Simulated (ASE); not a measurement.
CoSi2 (fluorite type), cell Co32Si64, with the crystal as the starting point [in the run: mean temperature 300 K (target 300 K); density 4.91 g/cm³]; MD at a mean temperature of 300 K and a mean pressure of 0.0 GPa, 3.0 ps sampled (in preparation the cell's shape was held).

The small periodic cell holds only some of the crystal's phonon wavelengths, so the peaks are those of this cell and short run, not of the full phonon spectrum.

Give the list of main vibrational (phonon) peaks; mean vibrational (phonon) frequency at the level the machine-learned potential CHGNet 0.3.0 in ASE.


- list of main vibrational (phonon) peaks: 2.4, 3.5, 4.7, 5.7, 7.1 THz (resolution 0.7 THz)
- mean vibrational (phonon) frequency: 5.8 THz
